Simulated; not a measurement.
## Li: energy against strain

Li (bcc, Im-3m, 20.268 Å³/atom at rest, cube axes along x, y and z) under a strain ε along a cube axis (axis z), the other axes held. PBE in a plane-wave DFT program (PAW, default set), 420 eV, 27×27×27 Γ-centred mesh, Fermi-Dirac smearing 0.10 eV; ions are relaxed within the symmetry of each cell.

Here s stands for strain and y for E less E0.

```
strain (%)  E less E0 (meV/atom)
----------  --------------------
-3.00                          ?
-1.50                       0.19
-1.00                       0.08
-0.50                       0.02
0.00                        0.00
0.50                        0.03
1.00                        0.10
1.50                        0.22
```

The 7 complete rows are fitted with a parabola, y against s. Least squares gives y = 0.001 + 0.0100·s + 0.0905·s². Residuals (row less fit): 0.000, -0.002, 0.001, -0.001, 0.001, -0.001, 0.000; standard error 0.002 (degrees of freedom: 4). Twice the quadratic coefficient over the volume, 2 × 0.0905 meV × 10⁴ × 0.1602 / 20.268 Å³, is the elastic constant C11 = 14.3 ± 0.2 GPa.

Question: What does the fit predict for y at s = -3.00, and how far is the calculated value from it?

Answer: y = 0.001 + 0.0100 × (-3.0) + 0.0905 × (-3.0)² = 0.785 meV/atom. The calculation gives 0.83 meV/atom, 0.045 meV/atom above the prediction (5.4 % of the range of y in the table). The row lies outside the fitted rows, so this is an extrapolation. The fitted rows scatter only by rounding.

One order more, fitted to all 13 runs of the series, follows each within 0.01, so the miss is the next term of a smooth law. In a metal these values are sensitive to mesh and smearing; energies are taken to zero smearing, stresses follow the free energy. Rows are the converged runs of the series near zero and its far end; series whose fitted rows scatter by over a few per cent of the range, as at a crossing or softening among them, aren't shown in this form. Most that stay on the fit to the last digits aren't either.
